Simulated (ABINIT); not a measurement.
## A self-consistent single point of Hf (Im-3m, 1 atom in the cell) with ABINIT

Method: PBE, norm-conserving pseudopotentials (PseudoDojo nc-sr-05 PBE standard) (plane waves; ABINIT).

The input file:

```
# Hf, PseudoDojo nc-sr-05 PBE standard
pp_dirpath "./"
pseudos "Hf.upf"
acell 3*1.0 Angstrom
rprim
        -1.7674900000    1.7674900000    1.7674900000
         1.7674900000   -1.7674900000    1.7674900000
         1.7674900000    1.7674900000   -1.7674900000
natom 1
ntypat 1
znucl 72
typat 1
xcart    0.0000000000    0.0000000000    0.0000000000
ecut 29 Ha
occopt 6
tsmear 0.136 eV
nband 11
kptopt 1
ngkpt 9 9 9
nshiftk 1
shiftk 0.5 0.5 0.5
nstep 50
toldfe 1.0e-09
prtwf 0
prtden 0
enunit 2
```

The program printed (abridged):

```
 Symmetries : space group Im -3 m (#229); Bravais cI (body-center cubic)

 -outvars: echo values of preprocessed input variables --------
            acell      1.8897261329E+00  1.8897261329E+00  1.8897261329E+00 Bohr
             ecut      2.90000000E+01 Hartree
           enunit           2
              ixc     -101130
         kptrlatt        9    0    0      0    9    0      0    0    9
          kptrlen      5.20665703E+01
            natom           1
            nband          11
            ngfft          30      30      30
             nkpt          35
            nstep          50
             nsym          48
           ntypat           1
           occopt           6
            rprim     -1.7674900000E+00  1.7674900000E+00  1.7674900000E+00
                       1.7674900000E+00 -1.7674900000E+00  1.7674900000E+00
                       1.7674900000E+00  1.7674900000E+00 -1.7674900000E+00
           shiftk      5.00000000E-01  5.00000000E-01  5.00000000E-01
          spgroup         229
           toldfe      1.00000000E-09 Hartree
           tsmear      4.99790825E-03 Hartree
            typat      1
            znucl       72.00000

== DATASET  1 ==================================================================

 Real(R)+Recip(G) space primitive vectors, cartesian coordinates (Bohr,Bohr^-1):
 R(1)= -3.3400720  3.3400720  3.3400720  G(1)=  0.0000000  0.1496974  0.1496974
 R(2)=  3.3400720 -3.3400720  3.3400720  G(2)=  0.1496974  0.0000000  0.1496974
 R(3)=  3.3400720  3.3400720 -3.3400720  G(3)=  0.1496974  0.1496974  0.0000000
 Unit cell volume ucvol=  1.4904846E+02 bohr^3
 Angles (23,13,12)=  1.09471221E+02  1.09471221E+02  1.09471221E+02 degrees

 getcut: wavevector=  0.0000  0.0000  0.0000  ngfft=  30  30  30
         ecut(hartree)=     29.000   => boxcut(ratio)=   2.13915

12 -101130 3 -1 1656                          pspcod,pspxc,lmax,lloc,mmax
     nproj     2     2     2     2

   2.63331646E+02                                ecore*ucvol(ha*bohr**3)

_setup2: Arith. and geom. avg. npw (full set) are    1112.461    1112.434

--- !BeginCycle
solver: {iscf: 7, nstep: 50, nline: 4, wfoptalg: 0, }
tolerances: {toldfe: 1.00E-09, }
...

     iter   Etot(hartree)      deltaE(h)  residm     vres2
 ETOT  1  -56.395296489076    -5.640E+01 1.402E-01 1.050E+01
 ETOT  2  -56.407249550410    -1.195E-02 9.408E-03 3.829E-01
 ETOT  3  -56.407333595176    -8.404E-05 1.336E-03 4.915E-04
 ETOT  4  -56.407333667876    -7.270E-08 2.290E-03 8.763E-06
 ETOT  5  -56.407333669082    -1.206E-09 9.463E-05 9.500E-08
 ETOT  6  -56.407333669095    -1.309E-11 3.053E-04 1.909E-10
 ETOT  7  -56.407333669096    -6.466E-13 1.313E-05 1.582E-12

 At SCF step    7, etot is converged :
  for the second time, diff in etot=  6.466E-13 < toldfe=  1.000E-09

 Cartesian components of stress tensor (hartree/bohr^3)
  sigma(1 1)= -3.25752873E-05  sigma(3 2)=  0.00000000E+00
  sigma(2 2)= -3.25752873E-05  sigma(3 1)=  0.00000000E+00
  sigma(3 3)= -3.25752873E-05  sigma(2 1)=  0.00000000E+00

 ----iterations are completed or convergence reached----

 reduced coordinates (array xred) for    1 atoms
       0.000000000000      0.000000000000      0.000000000000
 cartesian forces (eV/Angstrom) at end:
    1     -0.00000000000000    -0.00000000000000    -0.00000000000000
 frms,max,avg= 0.0000000E+00 0.0000000E+00   0.000E+00  0.000E+00  0.000E+00 e/A
 length scales=  1.889726132886  1.889726132886  1.889726132886 bohr
              =  1.000000000000  1.000000000000  1.000000000000 angstroms
 Fermi (or HOMO) energy (hartree) =   0.38171   Average Vxc (hartree)=  -0.43303
 Eigenvalues (hartree) for nkpt=  35  k points:
 kpt#   1, nband= 11, wtk=  0.01097, kpt=  0.0556  0.0556  0.0556 (reduced coord)
  -1.87490   -0.71413   -0.70866   -0.70866    0.15001    0.42684    0.42684    0.47173
   0.53715    0.53715    0.88942
      occupation numbers for kpt#   1
   2.00000    2.00000    2.00000    2.00000    2.00000    0.00000    0.00000    0.00000
   0.00000    0.00000    0.00000
 prteigrs : prtvol=0 or 1, do not print more k-points.

 Fermi (or HOMO) energy (eV) =  10.38687   Average Vxc (eV)= -11.78334
 Eigenvalues (   eV  ) for nkpt=  35  k points:
 kpt#   1, nband= 11, wtk=  0.01097, kpt=  0.0556  0.0556  0.0556 (reduced coord)
 -51.01857  -19.43256  -19.28363  -19.28363    4.08194   11.61483   11.61483   12.83633
  14.61658   14.61658   24.20226
 prteigrs : prtvol=0 or 1, do not print more k-points.

--- !EnergyTerms
comment             : Components of total free energy in Hartree
kinetic             :  1.45063183679836E+01
hartree             :  7.01365929225322E+00
xc                  : -1.42603687533316E+01
Ewald energy        : -3.92244246563581E+01
psp_core            :  1.76675187170966E+00
local_psp           : -2.89338870481767E+01
non_local_psp       :  2.72455572390717E+00
internal            : -5.64073952020128E+01
'-kT*entropy'       :  6.15329168664518E-05
total_energy        : -5.64073336690959E+01
total_energy_eV     : -1.53492160898887E+03
band_energy         : -6.80286874134493E+00
...

-Cartesian components of stress tensor (GPa)         [Pressure=  9.5840E-01 GPa]
- sigma(1 1)= -9.58397879E-01  sigma(3 2)=  0.00000000E+00
- sigma(2 2)= -9.58397879E-01  sigma(3 1)=  0.00000000E+00
- sigma(3 3)= -9.58397879E-01  sigma(2 1)=  0.00000000E+00

 Calculation completed.
```

The run converged in 7 iterations.

The starting cell comes from a database of computed structures (which also holds hypothetical and non-ambient phases and stackings), without a prior relaxation at this level.
